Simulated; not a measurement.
Data:

```
CELL_PARAMETERS angstrom
      0.00000     3.83672     3.83672
      3.83672     0.00000     3.83672
      3.83672     3.83672     0.00000
ATOMIC_POSITIONS crystal
  Rb 0.75000 0.75000 0.75000
  Rb 0.25000 0.25000 0.25000
  S  0.00000 0.00000 0.00000
```

Method: PBEsol, rigid bands (plane waves, PAW, scalar-relativistic). How the cell was made: cell and atoms relaxed with PBEsol.

Problem. Predict the hole conductivity mass (n e² τ/σ) at 300 K, by direction if it differs.

Solution. 4.1 mₑ.

Problem. Predict the electron conductivity mass (n e² τ/σ) at 300 K, by direction if it differs.

Solution. 0.34 mₑ.

Problem. And the band gap?

Solution. 2.00 eV at this level; semilocal functionals usually fall short of the measured gap.

Rigid bands, one relaxation time for all states, no polarons. Spin-orbit coupling is left out; where it splits the top of the valence band it changes the hole mass and lowers the gap by about a third of the splitting.

Formula and space group known from diffraction (Crystallography Open Database), not checked to be the room-temperature form: Rb2S (Fm-3m).
